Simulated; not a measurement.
**MgO, response to strain**

Start from MgO in the rock salt structure (space group Fm-3m, No. 225; a = 4.254 Å). Axes: x, y, z lie along the cube axes.

Strains are applied to the cell and any free atomic positions relax; under biaxial strain the out-of-plane vector relaxes too.

Computed with PBE/PAW, no spin-orbit coupling.

Candidates:
(a) biaxial strain −1.00 %, plane normal [001], relaxed out of plane
(b) biaxial strain −2.50 %, plane normal [001], relaxed out of plane
(c) biaxial strain +2.50 %, plane normal [001], relaxed out of plane

Task: Order them by out-of-plane strain, highest first.

Result: (b) biaxial strain −2.50 %, plane normal [001], relaxed out of plane (+1.82 %), (a) biaxial strain −1.00 %, plane normal [001], relaxed out of plane (+0.70 %), (c) biaxial strain +2.50 %, plane normal [001], relaxed out of plane (-1.56 %)

Whether these cells are dynamically stable was not tested.
